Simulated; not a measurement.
Start from BeTe in the zinc blende structure (space group F-43m, No. 216; a = 5.6635 Å). Axes: x, y, z lie along the cube axes.

Method: DFT with PBE, PAW potentials and a 420 eV plane-wave cutoff, no spin-orbit coupling.

Strains are applied to the cell and any free atomic positions relax.

One change was made to it. Results:

The electron mass changes from 1.9 mₑ along k, 0.26 mₑ across (at X) to 1.8 mₑ along k, 0.26 mₑ across (at X); the smallest direct gap shrinks by 0.11 eV (3.64 eV → 3.53 eV); the band gap decreases by 0.21 eV, from 2.03 eV to 1.82 eV.

**Question.** Name the change that was made.
A) uniaxial strain ε_zz = +1.00 %
B) uniaxial strain ε_zz = −2.00 %
C) uniaxial strain ε_zz = −0.50 %
D) uniaxial strain ε_zz = −1.50 %
E) uniaxial strain ε_zz = +2.50 %

**Answer.** B, uniaxial strain ε_zz = −2.00 %. For comparison, the band gap in the other runs: uniaxial strain ε_zz = +2.50 % gives 1.99 eV; uniaxial strain ε_zz = −0.50 % gives 1.98 eV; uniaxial strain ε_zz = +1.00 % gives 2.01 eV; uniaxial strain ε_zz = −1.50 % gives 1.87 eV.

With Te present, leaving out spin-orbit coupling can change the band edges. Effective masses come from finite differences of ±0.01 Å⁻¹. Along k means along the line from Γ to the band edge. Stability against distortions was not tested.
